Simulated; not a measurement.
Starting structure for the (100) surface of germanium, unpaired: 0 pairs of surface atoms bonded, H on every dangling bond (bottom of the slab: surface atoms bonded in pairs, H on every dangling bond, free).

```xyz
48
Lattice="8.1459 0.0000 0.0000 0.0000 8.1459 0.0000 0.0000 0.0000 30.5000" Properties=species:S:1:pos:R:3 pbc="T T T"
Ge     0.0000     7.3574     9.6828
Ge     0.0000     4.8614     9.6828
Ge     4.0729     7.3574     9.6828
Ge     4.0729     4.8614     9.6828
Ge     2.0365     4.0729    11.1228
Ge     2.0365     0.0000    11.1228
Ge     6.1094     4.0729    11.1228
Ge     6.1094     0.0000    11.1228
Ge     2.0365     2.0365    12.5628
Ge     2.0365     6.1094    12.5628
Ge     6.1094     2.0365    12.5628
Ge     6.1094     6.1094    12.5628
Ge     4.0729     6.1094    14.0028
Ge     4.0729     2.0365    14.0028
Ge     0.0000     6.1094    14.0028
Ge     0.0000     2.0365    14.0028
Ge     4.0729     4.0729    15.4428
Ge     4.0729     0.0000    15.4428
Ge     0.0000     4.0729    15.4428
Ge     0.0000     0.0000    15.4428
Ge     6.1094     0.0000    16.8828
Ge     6.1094     4.0729    16.8828
Ge     2.0365     0.0000    16.8828
Ge     2.0365     4.0729    16.8828
Ge     6.1094     6.1094    18.3228
Ge     6.1094     2.0365    18.3228
Ge     2.0365     6.1094    18.3228
Ge     2.0365     2.0365    18.3228
Ge     0.0000     2.0365    19.7628
Ge     0.0000     6.1094    19.7628
Ge     4.0729     2.0365    19.7628
Ge     4.0729     6.1094    19.7628
Ge     0.0000     0.0000    21.2028
Ge     0.0000     4.0729    21.2028
Ge     4.0729     0.0000    21.2028
Ge     4.0729     4.0729    21.2028
H      0.0016     7.8482     8.1899
H      8.0877     4.4254     8.2289
H      4.0384     7.8451     8.1214
H      4.0352     4.4671     8.2102
H      7.0844     0.0064    22.3786
H      1.0440     8.1455    22.2613
H      7.1022     4.1185    22.3202
H      1.0485     4.1138    22.3169
H      3.0293     0.0455    22.3202
H      5.1214     0.0408    22.3169
H      3.0236     4.1329    22.2619
H      5.1474     4.1328    22.3778
```

All values below come from PBE (plane waves to 420 eV, PAW).

Model: 48-atom slab, 14.3 Å thick at the start with caps and adatoms, 4x4x1 mesh, Fermi-Dirac 0.025 eV, dipole correction, 4 atoms held, the rest relaxed; no symmetry held; no spin, no spin-orbit, no U. Held atoms (counted from 1): 17, 18, 19, 20.

**Question.** Which atoms move most when this structure relaxes, how far, and what energy is gained?

**Answer.** the energy falls by 1.78 eV; the H atoms on the top face move most and end at two heights 1.1 Å apart, while the top Ge atoms stay level. It is one candidate, not shown to be the stable structure of the face. Moves over a fifth of the largest (Å, atoms counted from 1):

| atom | Δx | Δy | Δz |
|---|---|---|---|
| H43 | -0.79 | -0.03 | -0.91 |
| H46 | 0.78 | -0.06 | -0.91 |
| H42 | 0.79 | -0.02 | -0.85 |
| H47 | -0.78 | -0.04 | -0.85 |
| H41 | 0.68 | -0.04 | 0.10 |
| H48 | -0.69 | -0.03 | 0.10 |
| H44 | -0.66 | -0.01 | 0.16 |
| H45 | 0.66 | -0.07 | 0.16 |
| Ge33 | 0.32 | -0.01 | -0.10 |
| Ge34 | -0.31 | 0.01 | -0.10 |
| Ge35 | 0.32 | -0.01 | -0.10 |
| Ge36 | -0.31 | 0.01 | -0.10 |
| H39 | 0.04 | 0.05 | 0.27 |

Path of the relaxation:

| step | E − E_final (eV) | largest force component (eV/Å) |
|---|---|---|
| 1 | 1.778 | 1.583 |
| 3 | 0.118 | 0.038 |
| 5 | 0.111 | 0.009 |
| 7 | 0.083 | 0.269 |
| 9 | 0.056 | 0.319 |
| 11 | 0.001 | 0.009 |
| 13 | 0.000 | 0.032 |
| 15 | 0.000 | 0.010 |
